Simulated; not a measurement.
# CaZrF6, pressure series

Take CaZrF6 (space group Fm-3m, No. 225; a cell from a computed database, its experimental status unchecked) as the base.

```xyz
8
Lattice="0.0000 4.2554 4.2554 4.2554 0.0000 4.2554 4.2554 4.2554 0.0000" Properties=species:S:1:pos:R:3 pbc="T T T"
Ca     4.2554     4.2554     4.2554
Zr     0.0000     0.0000     0.0000
F      2.0098     4.2554     4.2554
F      6.5011     4.2554     4.2554
F      4.2554     2.0098     4.2554
F      4.2554     6.5011     4.2554
F      4.2554     4.2554     2.0098
F      4.2554     4.2554     6.5011
```

Cell and atoms are relaxed at each pressure within the cubic Fm-3m structure, so the ZrF6 and CaF6 octahedra can't tilt. The real crystal leaves this structure under modest pressure, so the rows at higher pressure describe a hypothetical cubic phase.

All numbers come from PBEsol (PAW, spin-orbit coupling left out).

```json
[
 {"change": "base", "band gap": "7.01 eV", "shortest interatomic distance": "2.010 Å", "width of the top valence band": "0.17 eV"},
 {"change": "pressure −2 GPa", "band gap": "6.92 eV", "shortest interatomic distance": "2.020 Å", "width of the top valence band": "0.15 eV"},
 {"change": "pressure −1 GPa", "band gap": "6.96 eV", "shortest interatomic distance": "2.015 Å", "width of the top valence band": "0.16 eV"},
 {"change": "pressure 0.3 GPa", "band gap": "7.02 eV", "shortest interatomic distance": "2.008 Å", "width of the top valence band": "0.17 eV"},
 {"change": "pressure 0.7 GPa", "band gap": "7.04 eV", "shortest interatomic distance": "2.006 Å", "width of the top valence band": "0.18 eV"},
 {"change": "pressure 1.5 GPa", "band gap": "7.08 eV", "shortest interatomic distance": "2.002 Å", "width of the top valence band": "0.18 eV"},
 {"change": "pressure 3 GPa", "band gap": "7.14 eV", "shortest interatomic distance": "1.995 Å", "width of the top valence band": "0.19 eV"},
 {"change": "pressure 5 GPa", "band gap": "7.22 eV", "shortest interatomic distance": "1.987 Å", "width of the top valence band": "0.20 eV"},
 {"change": "pressure 7.5 GPa", "band gap": "7.31 eV", "shortest interatomic distance": "1.977 Å", "width of the top valence band": "0.21 eV"},
 {"change": "pressure 10 GPa", "band gap": "7.39 eV", "shortest interatomic distance": "1.967 Å", "width of the top valence band": "0.23 eV"}
]
```

Load acts through the strain it causes; cell and atoms are relaxed under it. Whether these cells are dynamically stable was not tested. No other phases were tried under pressure.
